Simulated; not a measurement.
Given:

```
CELL_PARAMETERS angstrom
      2.92454     0.00000     0.00000
      0.00000     2.92454     0.00000
      0.00000     0.00000     2.92454
ATOMIC_POSITIONS crystal
  Si 0.50000 0.50000 0.50000
  Ru 0.00000 0.00000 0.00000
```

Computed with PBEsol, DFPT electron-phonon coupling, linearised Boltzmann equation (plane waves, PAW, scalar-relativistic). Condition of this run: hydrostatic pressure -4 GPa (the target of the relaxation). How the cell was made: relaxed with this functional, without spin-orbit coupling, then loaded as said.

Question: What phonon-limited resistivity does this give at 300 K?

Answer: 4.6 μΩ·cm.

Question: And the electrons' mean free path at that temperature?

Answer: 40 nm, weighted by the current that each state carries. Wires not much wider than this gain resistivity from their walls.

A metal at this level (no band gap). Only scattering by harmonic phonons is included (no impurities, grain boundaries, electron-electron scattering or thermal expansion). Spin-orbit coupling is left out. Halving the electron mesh (28x28x28) moves the resistivity by up to 6 % at 300 K, the mean free path by up to 3 %. Smearing 0.20 eV; phonons on a 5x5x5 q mesh, which this run doesn't test.

Computed structure with no diffraction record at hand here (it may be known, metastable or hypothetical): RuSi under load (space group Pm-3m).
